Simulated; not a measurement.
Starting structure for a constructed model of the (100) surface of fcc Ag, a pseudomorphic layer of Nb in the host's stacking (bottom of the slab: a bare face, its two planes held).

```
CELL_PARAMETERS angstrom
      2.93338     0.00000     0.00000
      0.00000     2.93338     0.00000
      0.00000     0.00000    29.00000
ATOMIC_POSITIONS crystal
  Ag 0.50000 0.50000 0.27895
  Ag 0.00000 0.00000 0.35047
  Ag 0.50000 0.50000 0.42200
  Ag 0.00000 0.00000 0.49352
  Ag 0.50000 0.50000 0.56505
  Ag 0.00000 0.00000 0.63657
  Nb 0.50000 0.50000 0.72105
```

Computed with PBE (plane waves to 420 eV, PAW).

Model: 7-atom slab, 12.8 Å thick at the start, 13x13x1 mesh, Fermi-Dirac 0.1 eV, dipole correction, 2 atoms held, the rest relaxed; held to the start's symmetry, so lower structures may exist; no spin, no spin-orbit, no U. Held atoms (counted from 1): 1, 2.

Which atoms move most when this structure relaxes, how far, and what energy is gained?

the energy falls by 0.19 eV. It is one candidate, not shown to be the stable structure of the face. Moves over a fifth of the largest (Å, atoms counted from 1):

```
atom    Δx    Δy     Δz
----  ----  ----  -----
Nb7   0.00  0.00  -0.34
```

Path of the relaxation:

| step | E − E_final (eV) | largest force component (eV/Å) |
|---|---|---|
| 1 | 0.193 | 0.891 |
| 2 | 0.011 | 0.174 |
| 3 | 0.002 | 0.098 |
| 4 | 0.000 | 0.003 |
| 5 | 0.000 | 0.003 |
